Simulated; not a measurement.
Structures of equal composition on the (0001) surface of wurtzite GaN (Ga plane on top): 2x2 Si adatom at H3; 2x2 Si adatom at T4. The slabs share one bottom face, and each structure is named by its start. These are constructed structures in small cells; real faces may alloy, dewet or reconstruct in larger ones, and not all known structures of the face are among them. Slabs of about 14 Å with all that they carry, Fermi-Dirac smearing of 0.025 eV. Bottom of the slabs: H caps. Relaxed from the named starts with such symmetry as they have, on meshes of like density; energies extrapolated to zero smearing; no spin-orbit coupling, no U. Spin-polarised runs, if any, are marked in brackets, and their order is one that fits the cell; the others ran without spin. Where a second, spin-polarised start was run, the lower counts.

Host crystal: wurtzite GaN, with a band gap (PBE, scalar-relativistic without spin-orbit coupling).

All values below come from r2SCAN, at the PBE geometry (plane waves to 500 eV, PAW).

### Question
Put the candidates in order of energy per 1x1 cell, lowest first, for r2SCAN, at the PBE geometry.

### Answer
2x2 Si adatom at H3 (0.000 eV [spin, 1.0 μB a cell], gap 0.77 eV on the mesh), 2x2 Si adatom at T4 (0.069 eV [spin, 0.9 μB a cell], no gap over 0.04 eV on the mesh)
